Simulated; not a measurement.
The reference is ZnAu in the CsCl type structure (space group Pm-3m, No. 221; a = 3.1868 Å; relaxed with 0.1 eV smearing). Axes: x, y, z lie along the cube axes.

Level of theory: PBE (plane waves to 420 eV, PAW, no spin-orbit coupling).

Base values:

| Quantity | Value |
|---|---|
| Shortest interatomic distance | 2.760 Å |

Now apply this change: compressive biaxial strain of 2.08 % in the plane normal to [111], as in epitaxy on a mismatched substrate; the out-of-plane cell vector and the atoms relax.

Predict the new out-of-plane strain and shortest interatomic distance.

The out-of-plane strain is +2.42 %; the shortest interatomic distance decreases by 0.0433 Å, from 2.760 Å to 2.716 Å.

No phonon test of stability was made.

The program is an electronic-structure code.
